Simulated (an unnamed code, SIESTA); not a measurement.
An unnamed-code input for a self-consistent single point of the (100) slab of KZnF3 (cut from a parent of space group no. 221; 10 atoms in the cell) (DFT, PBE, plane waves, PAW files):

Unnamed-code input:
```yaml
# KZnF3
crystal:
  lattice:
    - [4.03082600, 0.00000000, 0.00000000]
    - [0.00000000, 4.03082600, 0.00000000]
    - [0.00000000, 0.00000000, 18.07110000]
  atoms:
    - { symbol: K, position: [0.01038100, -0.00150800, 0.44158900] }
    - { symbol: K, position: [0.00217000, -0.00479600, 0.66498800] }
    - { symbol: Zn, position: [0.50546000, 0.51007400, 0.32982300] }
    - { symbol: Zn, position: [0.50044500, 0.49001800, 0.55567200] }
    - { symbol: F, position: [0.49917400, 0.49062300, 0.44568900] }
    - { symbol: F, position: [-0.01043000, 0.50086000, 0.33331200] }
    - { symbol: F, position: [0.50918900, -0.00162000, 0.33253800] }
    - { symbol: F, position: [0.48596000, 0.50183800, 0.66703100] }
    - { symbol: F, position: [-0.00562700, 0.51903700, 0.56090900] }
    - { symbol: F, position: [0.50327700, -0.00452700, 0.55646400] }
basis:
  ecutwfc: 420.0
kpoints:
  mp_grid:
    grid: [4, 4, 1]
hamiltonian:
  xc: pbe
  pseudopotentials:
    paw: { folder: ./paw }
    kind: paw
scf:
  occupations:
    method: gaussian
    width: 0.2
output:
  forces: true
  eigenvalues: true
  stress: true
```

Task: Give the SIESTA input for the same structure, mesh, smearing and functional.

Result: One input that does it (others would too):

```
# files in the folder: K.psml Zn.psml F.psml (PseudoDojo PBE standard)
SystemName  KZnF3
SystemLabel kznf3

NumberOfAtoms                10
NumberOfSpecies              3
%block ChemicalSpeciesLabel
  1 19 K
  2 30 Zn
  3 9 F
%endblock ChemicalSpeciesLabel
LatticeConstant              1.0 Bohr
%block LatticeVectors
     7.617157196    0.000000000    0.000000000
     0.000000000    7.617157196    0.000000000
     0.000000000    0.000000000   34.149429771
%endblock LatticeVectors
AtomicCoordinatesFormat      Bohr
%block AtomicCoordinatesAndAtomicSpecies
     0.079073709   -0.011486673   15.080012543  1
     0.016529231   -0.036531886   22.708961004  1
     3.850168276    3.885313840   11.263267375  2
     3.811968233    3.732544135   18.975881940  2
     3.802286826    3.737152515   15.220025205  3
    -0.079446950    3.815129353   11.382414736  3
     3.878572655   -0.012339795   11.355983077  3
     3.701633711    3.822578933   22.778728289  3
    -0.042861744    3.953586420   19.154722503  3
     3.833540022   -0.034482871   19.002928288  3
%endblock AtomicCoordinatesAndAtomicSpecies

XC.functional                GGA
XC.authors                   PBE
PAO.BasisSize                TZP
PAO.EnergyShift              0.005 Ry
MeshCutoff                   350 Ry
%block kgrid.MonkhorstPack
    4   0   0  0.0
    0   4   0  0.0
    0   0   1  0.0
%endblock kgrid.MonkhorstPack
OccupationFunction           MP
OccupationMPOrder            0
ElectronicTemperature        200.0 meV

MaxSCFIterations             150
SCF.Mixer.Method             Pulay
SCF.Mixer.Weight             0.2
SCF.Mixer.History            8
SCF.DM.Tolerance             1.0E-04
Diag.ParallelOverK           true
WriteForces                  true
```

Basis settings and potentials, where a program has them, do not carry over. This input uses DFT, GGA PBE, numerical atomic orbitals TZP, PseudoDojo PBE standard norm-conserving potentials (rewritten from UPF to PSML).

The starting cell comes from a database of computed structures (which also holds hypothetical and non-ambient phases and stackings), without a prior relaxation at this level. The slab is cut from that crystal, and its faces are unrelaxed. Its lattice was rescaled in the plane by a random factor within 2.5 % of one. For this run, on top of that: atoms moved at random.
